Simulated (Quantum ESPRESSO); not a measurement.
Output of a Quantum ESPRESSO run (abridged):

```
     file Ga.pbe-dn-rrkjus_psl.1.0.0.UPF: wavefunction(s)  4S renormalized
     file Co.pbe-n-rrkjus_psl.1.0.0.UPF: wavefunction(s)  3D renormalized
     G-vector sticks info
     --------------------
     sticks:   dense  smooth     PW     G-vecs:    dense   smooth      PW
     Sum         973     657    193                22647    12293    2103

     bravais-lattice index     =            0
     lattice parameter (alat)  =       5.3805  a.u.
     unit-cell volume          =     155.7630 (a.u.)^3
     number of atoms/cell      =            2
     number of atomic types    =            2
     number of electrons       =        22.00
     number of Kohn-Sham states=           15
     kinetic-energy cutoff     =      70.0000  Ry
     charge density cutoff     =     420.0000  Ry
     scf convergence threshold =      1.0E-11
     mixing beta               =       0.4000
     number of iterations used =            8  plain     mixing
     Exchange-correlation= PBE
                           (   1   4   3   4   0   0   0)

     crystal axes: (cart. coord. in units of alat)
               a(1) = (   1.000000   0.000000   0.000000 )
               a(2) = (   0.000000   1.000000   0.000000 )
               a(3) = (   0.000000   0.000000   1.000000 )

     reciprocal axes: (cart. coord. in units 2 pi/alat)
               b(1) = (  1.000000  0.000000  0.000000 )
               b(2) = (  0.000000  1.000000  0.000000 )
               b(3) = (  0.000000  0.000000  1.000000 )

     ./Ga.pbe-dn-rrkjus_psl.1.0.0.UPF
     Pseudo is Ultrasoft + core correction, Zval = 13.0
     Using radial grid of 1205 points,  6 beta functions with:
     Q(r) pseudized with 0 coefficients

     ./Co.pbe-n-rrkjus_psl.1.0.0.UPF
     Pseudo is Ultrasoft + core correction, Zval =  9.0
     Using radial grid of 1193 points,  6 beta functions with:
     Q(r) pseudized with 0 coefficients

     atomic species   valence    mass     pseudopotential
     Ga               13.00    69.72300     Ga( 1.00)
     Co                9.00    58.93320     Co( 1.00)

     Starting magnetic structure
     atomic species   magnetization
     Ga              0.000
     Co              0.333

     No symmetry found

   Cartesian axes

     site n.     atom                  positions (alat units)
         1        Ga     tau(   1) = (   0.5003210   0.4986290   0.5047060  )
         2        Co     tau(   2) = (  -0.0003210   0.0013710  -0.0047060  )

     number of k points=   172  Fermi-Dirac smearing, width (Ry)=  0.0073

     Number of k-points >= 100: set verbosity='high' to print them.

     Dense  grid:    22647 G-vectors     FFT dimensions: (  36,  36,  36)

     Smooth grid:    12293 G-vectors     FFT dimensions: (  30,  30,  30)

     Initial potential from superposition of free atoms

     starting charge      21.9969, renormalised to      22.0000

     Self-consistent Calculation

     iteration #  1     ecut=    70.00 Ry     beta= 0.40
     Davidson diagonalization with overlap
     ethr =  1.00E-02,  avg # of iterations =  4.6

     total energy              =    -242.31058148 Ry
     estimated scf accuracy    <       0.44261521 Ry

     total magnetization       =     0.90 Bohr mag/cell
     absolute magnetization    =     1.03 Bohr mag/cell

     iteration #  2     ecut=    70.00 Ry     beta= 0.40
     Davidson diagonalization with overlap
     ethr =  2.01E-03,  avg # of iterations =  4.0

     total energy              =    -242.37848665 Ry
     estimated scf accuracy    <       1.05299524 Ry

     total magnetization       =     1.18 Bohr mag/cell
     absolute magnetization    =     1.42 Bohr mag/cell

     iteration #  3     ecut=    70.00 Ry     beta= 0.40
     Davidson diagonalization with overlap
     ethr =  2.01E-03,  avg # of iterations =  2.0

     total energy              =    -242.52494444 Ry
     estimated scf accuracy    <       0.02115853 Ry

     total magnetization       =     0.90 Bohr mag/cell
     absolute magnetization    =     1.12 Bohr mag/cell

   [... 33 blocks of this kind left out ...]

     iteration # 37     ecut=    70.00 Ry     beta= 0.40
     Davidson diagonalization with overlap
     ethr =  1.00E-13,  avg # of iterations =  8.0

     total energy              =    -242.56748443 Ry
     estimated scf accuracy    <          1.7E-11 Ry

     total magnetization       =    -0.00 Bohr mag/cell
     absolute magnetization    =     0.00 Bohr mag/cell

     iteration # 38     ecut=    70.00 Ry     beta= 0.40
     Davidson diagonalization with overlap
     ethr =  1.00E-13,  avg # of iterations =  2.0

     Magnetic moment per site  (integrated on atomic sphere of radius R)
     atom   1 (R=0.354)  charge= 11.1432  magn=  0.0000
     atom   2 (R=0.354)  charge=  7.6456  magn= -0.0000

     End of self-consistent calculation

     Number of k-points >= 100: set verbosity='high' to print the bands.

     the Fermi energy is    15.4695 ev

!    total energy              =    -242.56748443 Ry
     estimated scf accuracy    <          4.2E-12 Ry
     smearing contrib. (-TS)   =      -0.00315232 Ry
     internal energy E=F+TS    =    -242.56433211 Ry

     The total energy is F=E-TS. E is the sum of the following terms:
     one-electron contribution =     -70.10328327 Ry
     hartree contribution      =      65.27819168 Ry
     xc contribution           =     -71.03863491 Ry
     ewald contribution        =    -166.70060562 Ry

     total magnetization       =    -0.00 Bohr mag/cell
     absolute magnetization    =     0.00 Bohr mag/cell

     convergence has been achieved in  38 iterations

     Forces acting on atoms (cartesian axes, Ry/au):

     atom    1 type  1   force =    -0.00053272    0.00227491   -0.00778487
     atom    2 type  2   force =     0.00053272   -0.00227491    0.00778487

     Total force =     0.011495     Total SCF correction =     0.000000

          total   stress  (Ry/bohr**3)                   (kbar)     P=       86.62
   0.00059054  -0.00000021   0.00000073           86.87       -0.03        0.11
  -0.00000021   0.00059016  -0.00000310           -0.03       86.82       -0.46
   0.00000073  -0.00000310   0.00058589            0.11       -0.46       86.19

   JOB DONE.
```

What input produced this log?

Other spellings and defaults could give the same log, and not every line can be read from it. The input that was run (DFT, PBE, plane waves, PSlibrary ultrasoft (PBE) pseudopotentials):

```fortran
&CONTROL
 calculation = 'scf'
 outdir = './tmp'
 pseudo_dir = './'
 tprnfor = .true.
 tstress = .true.
/
&SYSTEM
 ibrav = 0
 nat = 2
 ntyp = 2
 ecutwfc = 70
 ecutrho = 420
 occupations = 'smearing'
 smearing = 'fermi-dirac'
 degauss = 0.0073499
 nspin = 2
 starting_magnetization(2) = 0.333
/
&ELECTRONS
 conv_thr = 1.0e-11
 mixing_beta = 0.4
/
ATOMIC_SPECIES
Ga    69.7230  Ga.pbe-dn-rrkjus_psl.1.0.0.UPF
Co    58.9332  Co.pbe-n-rrkjus_psl.1.0.0.UPF
ATOMIC_POSITIONS {crystal}
Ga    0.5003210000    0.4986290000    0.5047060000
Co   -0.0003210000    0.0013710000   -0.0047060000
K_POINTS {automatic}
7 7 7  0 0 0
CELL_PARAMETERS {angstrom}
   2.8472300000     0.0000000000     0.0000000000
   0.0000000000     2.8472300000     0.0000000000
   0.0000000000     0.0000000000     2.8472300000
```

The starting cell comes from a database of computed structures (which also holds hypothetical and non-ambient phases and stackings), without a prior relaxation at this level. Its atoms were displaced at random from the sites of space group no. 221. The starting moments vanished: the run ended non-magnetic, which need not be the lowest state. With a pressure of about 9 GPa the cell is away from its equilibrium volume at this level.
